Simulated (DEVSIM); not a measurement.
System: Schottky contact on n-type In0.49Ga0.51P, at 400 K.

```
layer (left to right)       material  thickness (μm)  Nd (cm⁻³)  τn (s)  τp (s)
---------------------  -------------  --------------  ---------  ------  ------
1                      In0.49Ga0.51P            1.30     9.5e15  4.2e-9  4.2e-9
```

Left contact: Schottky, work function 5 eV, emission velocity 3.6e6 cm/s. Right contact: ohmic. Voltage is applied to the left contact. Recombination: SRH at mid-gap, Auger. Mobility is constant in doping.

The device is made up for the run: typed textbook-type constants, with dimensions and the other settings drawn at random. Values at 300 K; Nc and Nv go as T^1.5, mobilities as T to minus their exponent, the gap by Varshni's rule with the affinity fixed.

| parameter | In0.49Ga0.51P |
|---|---|
| gap (eV) | 1.89 |
| affinity (eV) | 4 |
| permittivity | 11.8 |
| Nc (cm⁻³) | 9e17 |
| Nv (cm⁻³) | 1.3e19 |
| μn (cm²/Vs) | 1500 |
| μp (cm²/Vs) | 80 |
| T exponent of μn | 1.66 |
| T exponent of μp | 2 |
| Cn (cm⁶/s) | 3e-30 |
| Cp (cm⁶/s) | 3e-30 |
| Varshni α (eV/K) | 0.0005 |
| Varshni β (K) | 250 |

Model (solved in DEVSIM): 1D drift-diffusion, Boltzmann statistics, complete ionisation; no tunnelling, impact ionisation, image-force lowering or self-heating. Metal contacts follow the ideal Schottky-Mott rule: no Fermi-level pinning, no interface dipoles.

The metal work function was swept, all else fixed.

```csv
metal work function (eV),dark forward voltage at 1 A/cm² (V),largest field in the device at zero bias (V/cm),dark forward voltage at 100 A/cm² (V),potential step across the device at zero bias (V)
4.85,0.387,43000,0.558,0.678
4.9,0.437,45000,0.608,0.728
4.95,0.487,46000,0.658,0.778
5,0.537,48000,0.708,0.828
5.05,0.587,50000,0.758,0.878
5.1,0.637,51000,0.808,0.928
5.15,0.687,52000,0.858,0.978
5.2,0.737,54000,0.908,1.028
```

From the first row to the last the dark forward voltage at 1 A/cm² goes from 0.387 to 0.737. From the first row to the last the largest field in the device at zero bias goes from 43000 to 54000.
